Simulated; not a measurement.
DFT, LDA, plane waves, the program's default PAW files, spin-polarised: ErTlTe2, primitive cell, atoms displaced (from the phase in space group 166, mp-1007907), 4 atoms, spin-polarised from a ferromagnetic start (3 μB on Er). Basis and mesh were picked for this test and aren't claimed converged.

| Quantity | Value |
|---|---|
| cell | 8.55, 8.55, 8.55 Å; 29.9, 29.9, 29.9° |
| distance to the nearest atom | 2.99 to 3.44 Å |
| task | single point |
| k mesh | 4×4×4 |
| hamiltonian.xc | lda |
| kind of files | paw |
| scf.occupations.method | gaussian |
| scf.occupations.width | 0.05 eV |
| output.forces | true |
| magnetization.spin_polarized | true |
| binding of workers (--pin) | off |
| k-point pools (--kpoint-pools) | 1 |
| memory maximum (--max-ram) | 8GiB |
| accuracy | medium (default) |
| basis.precision | auto (default) |
| basis.xc_grid | 1 (default) |
| scf.eigensolver.kind | auto (default) |
| scf.convergence.dr2_threshold | 1e-07 (default) |
| scf.lower_state_search | light (default) |
| k-points after symmetry (for each spin) | 36 |
| bands at the start | 42 |
| electrons | 67 |
| plane waves at Γ | 2703 |
| cutoff (eV) | 420 |
| symmetry operations | 1 |

One run each.

All on 4 threads. Base settings, kept where nothing else is said: scf.mixing.algorithm = auto (default), scf.mixing.preconditioner = auto (default), scf.algorithm = auto (default) (scf.mixing.beta, scf.mixing.ndim, scf.mixing.q_tf, scf.mixing.beta_mag not set). The settings tried:
- scf.mixing.preconditioner = resta
- scf.mixing.algorithm = broyden, scf.mixing.beta_mag = 0.3
- scf.mixing.preconditioner = local_kerker
- scf.algorithm = direct_min
- scf.mixing.algorithm = anderson, scf.mixing.ndim = 1
- scf.mixing.preconditioner = none
- scf.mixing.algorithm = anderson
- scf.mixing.algorithm = broyden, scf.mixing.beta = 0.3
- scf.mixing.algorithm = anderson, scf.mixing.ndim = 16
- scf.mixing.algorithm = anderson, scf.mixing.ndim = 4
- scf.mixing.preconditioner = kerker_dos
- scf.mixing.algorithm = broyden, scf.mixing.beta = 1
- scf.mixing.preconditioner = kerker
- scf.mixing.algorithm = broyden, scf.mixing.beta_mag = 2
- scf.mixing.algorithm = msr1
- scf.mixing.preconditioner = ldos
- scf.mixing.algorithm = broyden, scf.mixing.beta = 0.7
- scf.mixing.algorithm = broyden
- scf.mixing.algorithm = broyden, scf.mixing.preconditioner = kerker
- scf.mixing.algorithm = broyden, scf.mixing.beta = 0.1
- scf.mixing.ndim = 4
- scf.mixing.ndim = 16
- scf.mixing.algorithm = broyden, scf.mixing.preconditioner = kerker, scf.mixing.q_tf = 0.5 1/Å
- the base settings
- scf.mixing.algorithm = broyden, scf.mixing.preconditioner = none
- scf.mixing.algorithm = broyden, scf.mixing.preconditioner = kerker, scf.mixing.q_tf = 1.5 1/Å

Q: Which settings need the fewest SCF iterations, which the most, and do any fail to converge?

A: Fewest SCF iterations: scf.algorithm = direct_min (16). Most among those that reach the base run's result: scf.mixing.algorithm = anderson, scf.mixing.ndim = 1 (63). All converged. In the base run the program took: scf.mixing.algorithm MSR1, scf.eigensolver.kind band_cg, --slots 4.

| setting | SCF iterations | applications of H to a band | end |
|---|---|---|---|
| scf.algorithm = direct_min | 16 | 375676 | converged, no check of stability |
| scf.mixing.preconditioner = ldos | 21 | 136545 | converged |
| the base settings | 22 | 157393 | converged |
| scf.mixing.algorithm = msr1 | 22 | 157393 | converged |
| scf.mixing.preconditioner = kerker | 22 | 157393 | converged |
| scf.mixing.algorithm = broyden, scf.mixing.beta = 0.7 | 24 | 167376 | converged, no check of stability |
| scf.mixing.ndim = 16 | 24 | 166154 | converged |
| scf.mixing.preconditioner = local_kerker | 25 | 171019 | converged |
| scf.mixing.algorithm = broyden, scf.mixing.beta_mag = 0.3 | 25 | 150106 | converged, no check of stability |
| scf.mixing.algorithm = broyden, scf.mixing.beta = 1 | 27 | 215121 | converged, no check of stability |
| scf.mixing.algorithm = broyden, scf.mixing.preconditioner = kerker, scf.mixing.q_tf = 1.5 1/Å | 27 | 160371 | converged, no check of stability |
| scf.mixing.preconditioner = none | 28 | 203082 | converged |
| scf.mixing.preconditioner = resta | 28 | 203082 | converged |
| scf.mixing.ndim = 4 | 28 | 195877 | converged |
| scf.mixing.algorithm = broyden, scf.mixing.preconditioner = kerker, scf.mixing.q_tf = 0.5 1/Å | 28 | 184533 | converged, no check of stability |
| scf.mixing.algorithm = anderson, scf.mixing.ndim = 4 | 29 | 170214 | converged, no check of stability |
| scf.mixing.algorithm = anderson, scf.mixing.ndim = 16 | 29 | 178925 | converged, no check of stability |
| scf.mixing.algorithm = broyden | 30 | 182340 | converged, no check of stability |
| scf.mixing.algorithm = broyden, scf.mixing.preconditioner = kerker | 30 | 182340 | converged, no check of stability |
| scf.mixing.algorithm = broyden, scf.mixing.beta = 0.3 | 30 | 182340 | converged, no check of stability |
| scf.mixing.algorithm = anderson | 31 | 182028 | converged, no check of stability |
| scf.mixing.preconditioner = kerker_dos | 31 | 205676 | converged |
| scf.mixing.algorithm = broyden, scf.mixing.preconditioner = none | 31 | 191061 | converged, no check of stability |
| scf.mixing.algorithm = broyden, scf.mixing.beta_mag = 2 | 34 | 199840 | converged, no check of stability |
| scf.mixing.algorithm = broyden, scf.mixing.beta = 0.1 | 50 | 251741 | converged, no check of stability |
| scf.mixing.algorithm = anderson, scf.mixing.ndim = 1 | 63 | 714757 | converged, no check of stability |

An iteration's cost differs between solvers, so these counts don't give the time.

Keys are those of the program.
